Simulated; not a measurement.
```
CELL_PARAMETERS angstrom
      4.38280     0.00000     0.00000
     -2.19140     3.79562     0.00000
      0.00000     0.00000    47.29585
ATOMIC_POSITIONS crystal
  Zn 0.33333 0.66667 0.99628
  Se 0.33333 0.66667 0.04891
  Zn 0.66667 0.33333 0.06338
  Se 0.66667 0.33333 0.11609
  Zn 0.33333 0.66667 0.13062
  Se 0.33333 0.66667 0.18332
  Zn 0.66667 0.33333 0.19786
  Se 0.66667 0.33333 0.25056
  Zn 0.33333 0.66667 0.26510
  Se 0.33333 0.66667 0.31779
  Zn 0.66667 0.33333 0.33237
  Se 0.66667 0.33333 0.38504
  Zn 0.33333 0.66667 0.39945
  Se 0.33333 0.66667 0.45203
  Cd 0.66667 0.33333 0.47094
  Se 0.66667 0.33333 0.52759
  Cd 0.33333 0.66667 0.54662
  Se 0.33333 0.66667 0.60324
  Cd 0.66667 0.33333 0.62226
  Se 0.66667 0.33333 0.67889
  Cd 0.33333 0.66667 0.69789
  Se 0.33333 0.66667 0.75452
  Cd 0.66667 0.33333 0.77353
  Se 0.66667 0.33333 0.83017
  Cd 0.33333 0.66667 0.84917
  Se 0.33333 0.66667 0.90580
  Cd 0.66667 0.33333 0.92491
  Se 0.66667 0.33333 0.98168
```

Values marked by level come from PBE (plane waves to 420 eV, PAW); HSE06 (plane waves to 420 eV, PAW). Geometries and values that name no level are of the first. Scalar-relativistic, without spin–orbit coupling; PBE gaps are too small against experiment. Its k-point mesh 6×6×1, Fermi–Dirac width 0.01 eV. HSE06 ran on meshes of its own (6×6×3); its edges and gaps are taken over the mesh and over extra points off it, mostly where PBE has its edges.

Problem. This cell holds two materials in layers. Name them, and give its gap and band alignment.

Solution. A (0001) superlattice of 7 layers of ZnSe and 7 of CdSe (both in the wurtzite type), in-plane lattice that of CdSe; the cell holds Zn7Se14Cd7 (ZnSe held in this type, which need not be the stable form). Offsets are the edge of CdSe less that of ZnSe.
```
Item                                                                                     Value
-----------------------------------------------------------------------  ---------------------
strain of bulk ZnSe held on this lattice, in plane and along the normal  +8.28 %, then -4.21 %
PBE gap of the superlattice over the mesh and listed points off it                     0.51 eV
slope of the mean potential energy in ZnSe                                      -1.5 MV/cm × e
slope of the mean potential energy in CdSe                                      +1.5 MV/cm × e
valence offset, CdSe less ZnSe (PBE)                                                  +0.08 eV
valence offset, CdSe less ZnSe (HSE06 edges on the PBE line-up)                       +0.08 eV
```
